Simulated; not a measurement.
Functionals compared on monolayer 1T HfS2, in the program (plane waves, PAW). The structure was relaxed with PBE; the other rows are single points on it. Cutoff 420 eV (500 eV for r2SCAN). HSE06, run on the coarser mesh 6x6x1 and not in the table, gives a gap of 2.15 eV on that mesh.

Slab: 3 atoms; k 12x12x1, smearing 0.025 eV, dipole-corrected; all atoms relaxed; held to the start's symmetry, so lower structures may exist; no spin, no spin-orbit, no U. These notes are the PBE run's.

```json
[
 {"functional": "PBE", "gap of the slab on its k-mesh (eV)": "1.31", "highest filled level below the top vacuum level (eV)": "6.41", "rough cost of the single point": "–"},
 {"functional": "LDA", "gap of the slab on its k-mesh (eV)": "1.15", "highest filled level below the top vacuum level (eV)": "6.56", "rough cost of the single point": "very roughly 13 core-seconds"},
 {"functional": "PBEsol", "gap of the slab on its k-mesh (eV)": "1.22", "highest filled level below the top vacuum level (eV)": "6.40", "rough cost of the single point": "about 13 core-seconds (a rough figure)"},
 {"functional": "r2SCAN", "gap of the slab on its k-mesh (eV)": "1.65", "highest filled level below the top vacuum level (eV)": "6.73", "rough cost of the single point": "about 23 core-seconds (a rough figure)"}
]
```

The program is a quantum-chemistry and plane-wave code.
